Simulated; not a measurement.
**Effect of ↑↑↑↓↑↓↓↓ start, q = (0, 0, 1/2), 12 atoms on TiCo2**

Start from TiCo₂ in the cubic Laves (MgCu2 type) structure (space group Fd-3m, No. 227; a = 6.5532 Å; non-magnetic).

The change: the moments start antiparallel in the pattern ↑↑↑↓↑↓↓↓ in a 12-atom cell (cell doubled with q = (0, 0, 1/2) in the reciprocal basis of the base), and the cell is relaxed again.

All numbers come from PBEsol/PAW, no spin-orbit coupling. Γ-centred 8×8×8 mesh, Fermi–Dirac width 0.05 eV, for the changed cell.

| quantity | base | changed | shift |
|---|---|---|---|
| volume per atom | 11.73 Å³ | 11.73 Å³ | 0.00 Å³ |
| space group (of the atoms, moments ignored) | Fd-3m (No. 227) | Fd-3m (No. 227) | – |
| shortest interatomic distance | 2.317 Å | 2.317 Å | 0.000 Å |
| energy relative to the base (σ→0) (to 0.01 eV only: unlike meshes or grids) | 0.00 eV/atom | 0.00 eV/atom | 0.00 eV/atom |
| band gap | zero | zero | – |

Whether these cells are dynamically stable was not tested. Seeded moments were not kept for ↑↑↑↓↑↓↓↓ start, q = (0, 0, 1/2), 12 atoms and the base. The final runs are not spin-polarised.
